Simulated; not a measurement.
A geometry from early in the relaxation of the (0001) surface of wurtzite GaN, Ga-terminated, 2x2 with 3 NH2 on 4 top atoms (bottom of the slab: 3 H on 4 bottom sites).

```xyz
52
Lattice="6.4370 0.0000 0.0000 -3.2185 5.5746 0.0000 0.0000 0.0000 31.0000" Properties=species:S:1:pos:R:3 pbc="T T T"
N      1.6092     0.9291     9.2188
N      4.8277     0.9291     9.2188
N      0.0000     3.7164     9.2188
N      3.2185     3.7164     9.2188
Ga     0.0000     1.8582     9.8651
Ga     3.2185     1.8582     9.8651
Ga    -1.6092     4.6455     9.8651
Ga     1.6092     4.6455     9.8651
N      0.0000     1.8582    11.8403
N      3.2185     1.8582    11.8403
N     -1.6092     4.6455    11.8403
N      1.6092     4.6455    11.8403
Ga     1.6092     0.9291    12.4866
Ga     4.8277     0.9291    12.4866
Ga     0.0000     3.7164    12.4866
Ga     3.2185     3.7164    12.4866
N      1.6092     0.9291    14.4619
N      4.8277     0.9291    14.4619
N      0.0000     3.7164    14.4619
N      3.2185     3.7164    14.4619
Ga     0.0000     1.8582    15.1082
Ga     3.2185     1.8582    15.1082
Ga    -1.6092     4.6455    15.1082
Ga     1.6092     4.6455    15.1082
N      0.0000     1.8582    17.0834
N      3.2185     1.8582    17.0834
N     -1.6092     4.6455    17.0834
N      1.6092     4.6455    17.0834
Ga     1.6092     0.9291    17.7297
Ga     4.8277     0.9291    17.7297
Ga     0.0000     3.7164    17.7297
Ga     3.2185     3.7164    17.7297
N      1.6092     0.9291    19.7050
N      4.8277     0.9291    19.7050
N      0.0000     3.7164    19.7050
N      3.2185     3.7164    19.7050
Ga     0.0000     1.8582    20.3513
Ga     3.2185     1.8582    20.3513
Ga    -1.6092     4.6455    20.3513
Ga     1.6092     4.6455    20.3513
H      1.6092     0.9291     8.1387
H      4.8277     0.9291     8.1387
H      0.0000     3.7164     8.1387
N      0.0000     1.8582    22.2812
H      0.8200     1.8582    22.8612
H     -0.8200     1.8582    22.8612
N      3.2185     1.8582    22.2812
H      4.0385     1.8582    22.8612
H      2.3985     1.8582    22.8612
N     -1.6092     4.6455    22.2812
H     -0.7892     4.6455    22.8612
H     -2.4292     4.6455    22.8612
```

Model: 52-atom slab, 14.7 Å thick at the start with caps and adatoms, 4x4x1 mesh, Fermi-Dirac 0.025 eV, dipole correction, one frame; no symmetry held; no spin, no spin-orbit, no U.

**Question.** Which of the free atoms feel forces over three tenths of the largest in PBE, and what are they? Held atoms (counted from 1): 9, 10, 11, 12, 13, 14, 15, 16.

**Answer.** 

```json
[
 {"atom": "Ga6", "Fx (eV/Å)": "0.00", "Fy": "1.99", "Fz": "-0.53"},
 {"atom": "Ga7", "Fx (eV/Å)": "-1.72", "Fy": "-0.99", "Fz": "-0.53"},
 {"atom": "Ga8", "Fx (eV/Å)": "1.72", "Fy": "-0.99", "Fz": "-0.53"},
 {"atom": "H41", "Fx (eV/Å)": "0.00", "Fy": "0.00", "Fz": "1.89"},
 {"atom": "H42", "Fx (eV/Å)": "0.00", "Fy": "0.00", "Fz": "1.89"},
 {"atom": "H43", "Fx (eV/Å)": "0.00", "Fy": "0.00", "Fz": "1.89"},
 {"atom": "N1", "Fx (eV/Å)": "0.00", "Fy": "0.00", "Fz": "-1.51"},
 {"atom": "N2", "Fx (eV/Å)": "0.00", "Fy": "0.00", "Fz": "-1.51"},
 {"atom": "N3", "Fx (eV/Å)": "0.00", "Fy": "0.00", "Fz": "-1.51"},
 {"atom": "Ga39", "Fx (eV/Å)": "0.00", "Fy": "0.20", "Fz": "1.50"},
 {"atom": "Ga40", "Fx (eV/Å)": "0.00", "Fy": "0.00", "Fz": "-1.31"},
 {"atom": "Ga37", "Fx (eV/Å)": "0.26", "Fy": "-0.22", "Fz": "1.16"},
 {"atom": "Ga38", "Fx (eV/Å)": "-0.26", "Fy": "-0.22", "Fz": "1.16"},
 {"atom": "N44", "Fx (eV/Å)": "-0.01", "Fy": "-0.11", "Fz": "-0.97"},
 {"atom": "N47", "Fx (eV/Å)": "0.01", "Fy": "-0.11", "Fz": "-0.97"},
 {"atom": "N50", "Fx (eV/Å)": "0.00", "Fy": "-0.15", "Fz": "-0.95"},
 {"atom": "N4", "Fx (eV/Å)": "0.00", "Fy": "0.00", "Fz": "0.66"}
]
```
